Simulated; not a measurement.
# Defect calculation: Ti interstitial started as a split pair with Ti in hcp Ti

Method: PBE, PAW (plane waves to 420 eV). Cell and caveats: 48-site cell; 4×4×4 shifted k-points; start: split with Ti along <001>; no Hubbard U; energies good to tenths of an eV; the relaxation kept the symmetry of the starting site; relaxed from one start, so a lower configuration may exist; flagged in the runs: a host that isn't quite at rest in this cell.

Neighbours after relaxation, in Å: of the emptied site: Ti 1.03, Ti 1.03; of the Ti atom: Ti 2.06, Ti 2.48, Ti 2.48, Ti 2.48; of the Ti atom: Ti 2.06, Ti 2.48, Ti 2.48, Ti 2.48.

Formation energies E_f are those of the neutral cell. Chemical conditions: host crystal and elements as references (Δμ(Ti) = 0.00 eV; only phases computed here count, gases as isolated molecules at 0 K). Reference phases: Ti: hcp Ti.

The name describes the start; the neighbours show where the atoms ended.

| charge | moment (μB) | largest move off a lattice site, split pair left out (Å) | E_f, host crystal and elements as references (eV) |
|---|---|---|---|
| 0 | not spin-polarised | 0.39 | 2.95 |

Flagged in the runs: a host that isn't quite at rest in this cell.
